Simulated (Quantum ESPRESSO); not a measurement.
Input and output of a self-consistent single point for PbTe (I4mm, 2 atoms in the cell) (Quantum ESPRESSO).

Level of theory: PBE, GBRV 1.5 ultrasoft (PBE) pseudopotentials (plane waves; Quantum ESPRESSO).

The change in words: lattice scaled by 0.98; K_POINTS: automatic 6 6 6 0 0 0 → automatic 13 13 13 0 0 0. Reference geometry:
```xyz
2
Lattice="0.0000 3.2203 3.2203 3.2203 0.0000 3.2203 3.2203 3.2203 0.0000" Properties=species:S:1:pos:R:3 pbc="T T T"
Te     3.2203     3.2203     3.2703
Pb     0.0000     0.0000     0.0000
```

Reference input (self-consistent single point, DFT, PBE, plane waves, GBRV 1.5 ultrasoft (PBE) pseudopotentials): ecutwfc = 40 Ry; ecutrho = 200 Ry; occupations = smearing; smearing = fd; degauss = 0.0036749 Ry; potentials = {Te: te_pbe_v1.uspp.F.UPF, Pb: pb_pbe_v1.uspp.F.UPF}; K_POINTS = automatic 6 6 6 0 0 0; conv_thr = 1e-09 Ry; mixing_beta = 0.7. This run's input differs from it in these lines:

```diff
@@ -26,10 +26,10 @@
 ATOMIC_POSITIONS bohr
-Te    6.085503936    6.085503936    6.179987471
+Te    5.963794236    5.963794236    6.056388105
 Pb    0.000000000    0.000000000    0.000000000
 K_POINTS automatic
-6 6 6  0 0 0
+13 13 13  0 0 0
 CELL_PARAMETERS angstrom
-   0.000000000     3.220310000     3.220310000
-   3.220310000     0.000000000     3.220310000
-   3.220310000     3.220310000     0.000000000
+   0.000000000     3.155904000     3.155904000
+   3.155904000     0.000000000     3.155904000
+   3.155904000     3.155904000     0.000000000
```

The program printed (abridged):

```
     Self-consistent Calculation

     iteration #  1     ecut=    40.00 Ry     beta= 0.70

     Threshold (ethr) on eigenvalues was too large:
     Diagonalizing with lowered threshold

     negative rho (up, down):  1.623E-02 0.000E+00

     total energy              =    -190.69777744 Ry
     estimated scf accuracy    <       0.02653902 Ry

     iteration #  2     ecut=    40.00 Ry     beta= 0.70

     negative rho (up, down):  1.654E-02 0.000E+00

     total energy              =    -190.70458707 Ry
     estimated scf accuracy    <       0.00936873 Ry

     iteration #  3     ecut=    40.00 Ry     beta= 0.70

     negative rho (up, down):  1.654E-02 0.000E+00

     total energy              =    -190.70681048 Ry
     estimated scf accuracy    <       0.00017717 Ry

   [... 5 blocks of this kind left out ...]

     iteration #  9     ecut=    40.00 Ry     beta= 0.70

     negative rho (up, down):  1.670E-02 0.000E+00

     total energy              =    -190.70687638 Ry
     estimated scf accuracy    <          2.9E-09 Ry

     iteration # 10     ecut=    40.00 Ry     beta= 0.70

     negative rho (up, down):  1.670E-02 0.000E+00
     End of self-consistent calculation

     Number of k-points >= 100: set verbosity='high' to print the bands.

     the Fermi energy is     8.8714 ev

!    total energy              =    -190.70687638 Ry
     estimated scf accuracy    <          9.0E-11 Ry
     smearing contrib. (-TS)   =      -0.00000064 Ry
     internal energy E=F+TS    =    -190.70687574 Ry

     convergence has been achieved in  10 iterations

     negative rho (up, down):  1.670E-02 0.000E+00

     Forces acting on atoms (cartesian axes, Ry/au):

     atom    1 type  1   force =     0.00000000    0.00000000   -0.00290394
     atom    2 type  2   force =     0.00000000    0.00000000    0.00290394

     Total force =     0.004107     Total SCF correction =     0.000051

     negative rho (up, down):  1.670E-02 0.000E+00
          total   stress  (Ry/bohr**3)                   (kbar)     P=       59.08
   0.00039883   0.00000000  -0.00000000           58.67        0.00       -0.00
   0.00000000   0.00039883   0.00000000            0.00       58.67        0.00
  -0.00000000   0.00000000   0.00040714           -0.00        0.00       59.89

   JOB DONE.
```

The run converged in 10 iterations. Against the reference run the free energy goes up by 51.0 meV/atom, the pressure goes from 2.51 to 5.91 GPa, the largest force goes from 0.028 to 0.075 eV/Å and the gap on the mesh goes from 0.697 to 0.664 eV.

The starting cell has typed, rounded lattice constants, without a prior relaxation at this level. Its lattice was rescaled by up to half a per cent. One atom was moved a little off its site on purpose. For this run, on top of that: lattice scaled by 0.98. Spin-orbit coupling is off. With a pressure of about 6 GPa the cell is away from its equilibrium volume at this level. Another mesh or the band path of this cell gives a smaller gap, so this value is not converged in the mesh.

Cost on one core of a shared machine: roughly 90 s.
